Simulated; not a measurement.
Start of a relaxation of (Hf,Ta)O(O,N) alloy cell HfTaNO3 (polar orthorhombic (Pca2_1) start), prepared with a machine-learned potential:

```xyz
24
Lattice="-0.0032 5.0033 5.0612 -0.0037 -4.9987 5.0566 5.2378 -5.0008 -0.0058" Properties=species:S:1:pos:R:3 pbc="T T T"
Ta     0.1682    -3.5636     6.2574
Ta     0.0971     1.4229     6.3476
Ta     5.0425    -6.4667     3.8229
Ta     5.0269    -1.4121     3.8273
Hf     2.4518     1.3183     3.7377
Hf     2.4502    -3.6726     3.7531
Hf     2.7992    -1.3232     6.2469
Hf     2.7979    -6.3052     6.2398
O      1.9343    -4.5665     6.9109
O      1.9134     0.4175     6.9496
O      3.3307    -5.3910     4.4066
O      3.3280    -0.4190     4.3460
O      0.6568     0.2694     4.4501
O      0.6655    -4.7937     4.5018
O      4.5694    -5.2257     1.8560
O      4.5783    -5.2839     6.9708
N      3.9198    -2.6534     7.5569
O      3.8546    -2.6105     2.5082
O      1.3704     2.6742     5.0282
N      1.3427    -2.3733     5.0118
N      4.0311    -7.7287     5.0617
N      4.1121    -2.7136     5.0103
O      1.1194    -2.2998     7.5968
O      1.2116    -2.2549     2.4566
```

Method: r2SCAN (plane waves to 500 eV, PAW). Scalar-relativistic, without spin–orbit coupling; the runs are not spin-polarised. Its k-point mesh 4×4×4, Fermi–Dirac width 0.01 eV.

Held fixed: nothing of the cell; free forces relaxed under 0.03 eV/Å.

Task: What does it relax into, and how much energy is released?

Result: The energy falls by 0.183 eV, and the end has space group P1.

```xyz
24
Lattice="0.0042 4.9458 5.0425 -0.0097 -4.9451 5.0418 5.1854 -4.9382 -0.0033" Properties=species:S:1:pos:R:3 pbc="T T T"
Ta     0.1366    -3.5270     6.2578
Ta     0.0929     1.3939     6.3335
Ta     5.0148    -6.3905     3.8375
Ta     4.9921    -1.3769     3.8218
Hf     2.4411     1.3307     3.7421
Hf     2.4298    -3.6197     3.7530
Hf     2.7809    -1.3479     6.2350
Hf     2.7608    -6.2441     6.2411
O      1.9122    -4.5022     6.8606
O      1.8794     0.4314     6.8839
O      3.2965    -5.3543     4.3844
O      3.3014    -0.4159     4.3001
O      0.6491     0.2769     4.4081
O      0.6589    -4.7215     4.4699
O      4.5265    -5.1617     1.8591
O      4.5372    -5.2426     6.9524
N      3.8926    -2.6480     7.5407
O      3.8365    -2.6066     2.5022
O      1.3372     2.6655     5.0205
N      1.3203    -2.3149     4.9996
N      3.9716    -7.6679     5.0511
N      4.0612    -2.6894     4.9869
O      1.1218    -2.2492     7.5818
O      1.1992    -2.2140     2.4639
```
